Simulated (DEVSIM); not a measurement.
Structure: Ti/ZrO2/n-Ge capacitor, at 250 K.

```
layer (left to right)  material  thickness (nm)  Nd (cm⁻³)
---------------------  --------  --------------  ---------
1                          ZrO2            5.50          -
2                            Ge           13000       2e15
```

Metal gate on the left, work function 4.33 eV. Fixed charge at the semiconductor interface 0 cm⁻² (in units of +e); interface traps 3.1e11 cm⁻² eV⁻¹, uniform in energy, neutral level at 0.5 of the gap above the valence band.

Constants are typed, rounded textbook-type inputs, not results; the design itself was drawn at random and stands for no fabricated device. Values at 300 K; Nc and Nv go as T^1.5, mobilities as T to minus their exponent, the gap by Varshni's rule with the affinity fixed.

| parameter | ZrO2 | Ge |
|---|---|---|
| gap (eV) | 5.7 | 0.664 |
| affinity (eV) | 2.6 | 4 |
| permittivity | 25 | 16 |
| Nc (cm⁻³) | - | 1.04e19 |
| Nv (cm⁻³) | - | 6e18 |
| Varshni α (eV/K) | - | 0.000477 |
| Varshni β (K) | - | 235 |

Simulated with DEVSIM: 1D Poisson equation in equilibrium, Boltzmann statistics, complete ionisation; no quantum confinement or tunnelling. Metal contacts follow the ideal Schottky-Mott rule: no Fermi-level pinning, no interface dipoles.

The interface trap density was swept, all else fixed.

```json
[
 {"interface trap density (cm^-2 eV^-1)": "0", "flat-band voltage (V)": "0.15", "threshold voltage (band bending 2φF) (V)": "-0.19", "minimum of the low-frequency capacitance (μF/cm²)": "0.0319"},
 {"interface trap density (cm^-2 eV^-1)": "1e10", "flat-band voltage (V)": "0.15", "threshold voltage (band bending 2φF) (V)": "-0.19", "minimum of the low-frequency capacitance (μF/cm²)": "0.0335"},
 {"interface trap density (cm^-2 eV^-1)": "1e11", "flat-band voltage (V)": "0.15", "threshold voltage (band bending 2φF) (V)": "-0.19", "minimum of the low-frequency capacitance (μF/cm²)": "0.0476"},
 {"interface trap density (cm^-2 eV^-1)": "3e11", "flat-band voltage (V)": "0.15", "threshold voltage (band bending 2φF) (V)": "-0.19", "minimum of the low-frequency capacitance (μF/cm²)": "0.0787"},
 {"interface trap density (cm^-2 eV^-1)": "3.1e11", "flat-band voltage (V)": "0.15", "threshold voltage (band bending 2φF) (V)": "-0.19", "minimum of the low-frequency capacitance (μF/cm²)": "0.0803"},
 {"interface trap density (cm^-2 eV^-1)": "1e12", "flat-band voltage (V)": "0.16", "threshold voltage (band bending 2φF) (V)": "-0.20", "minimum of the low-frequency capacitance (μF/cm²)": "0.184"},
 {"interface trap density (cm^-2 eV^-1)": "2e12", "flat-band voltage (V)": "0.16", "threshold voltage (band bending 2φF) (V)": "-0.20", "minimum of the low-frequency capacitance (μF/cm²)": "0.324"}
]
```

From the first row to the last the flat-band voltage goes from 0.15 to 0.16. From the first row to the last the threshold voltage (band bending 2φF) goes from -0.19 to -0.20.
